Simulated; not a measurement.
A geometry from early in the relaxation of a constructed model of the (110) surface of bcc W, p(2x2) surface alloy, In on one W site of the top plane (bottom of the slab: a bare face, its two planes held).

```yaml
crystal:
  lattice:
    - [5.51535, 0.00000, 0.00000]
    - [-1.83845, 5.19992, 0.00000]
    - [0.00000, 0.00000, 27.50000]
  atoms:
    - { symbol: W, position: [0.25000, 0.25000, 0.29585] }
    - { symbol: W, position: [0.25000, 0.75000, 0.29585] }
    - { symbol: W, position: [0.75000, 0.25000, 0.29585] }
    - { symbol: W, position: [0.75000, 0.75000, 0.29585] }
    - { symbol: W, position: [0.50000, 0.50000, 0.37773] }
    - { symbol: W, position: [0.50000, 0.00000, 0.37773] }
    - { symbol: W, position: [0.00000, 0.50000, 0.37773] }
    - { symbol: W, position: [0.00000, 0.00000, 0.37773] }
    - { symbol: W, position: [0.74976, 0.74976, 0.45971] }
    - { symbol: W, position: [0.75056, 0.24944, 0.45975] }
    - { symbol: W, position: [0.24944, 0.75056, 0.45975] }
    - { symbol: W, position: [0.25024, 0.25024, 0.45971] }
    - { symbol: W, position: [0.00000, 0.00000, 0.54166] }
    - { symbol: W, position: [0.00000, 0.50000, 0.54140] }
    - { symbol: W, position: [0.50000, 0.00000, 0.54140] }
    - { symbol: W, position: [0.50000, 0.50000, 0.54086] }
    - { symbol: W, position: [0.24303, 0.24303, 0.62201] }
    - { symbol: W, position: [0.25445, 0.74555, 0.62432] }
    - { symbol: W, position: [0.74555, 0.25445, 0.62432] }
    - { symbol: W, position: [0.75697, 0.75697, 0.62201] }
    - { symbol: In, position: [0.50000, 0.50000, 0.71124] }
    - { symbol: W, position: [0.50000, 0.00000, 0.70236] }
    - { symbol: W, position: [0.00000, 0.50000, 0.70236] }
    - { symbol: W, position: [0.00000, 0.00000, 0.70165] }
```

Set-up: 24 atoms, 11.2 Å thick at the start; mesh 7x7x1; 0.1 eV smearing; dipole correction on; one frame; held to the start's symmetry, so lower structures may exist; no spin, no spin-orbit, no U.

Which of the free atoms feel forces over three tenths of the largest with PBE, and what are they? Held atoms (counted from 1): 1, 2, 3, 4, 5, 6, 7, 8.



| atom | Fx (eV/Å) | Fy | Fz |
|---|---|---|---|
| In21 | 0.00 | 0.00 | 1.61 |
| W22 | 0.00 | 0.00 | -0.57 |
| W23 | 0.00 | 0.00 | -0.57 |
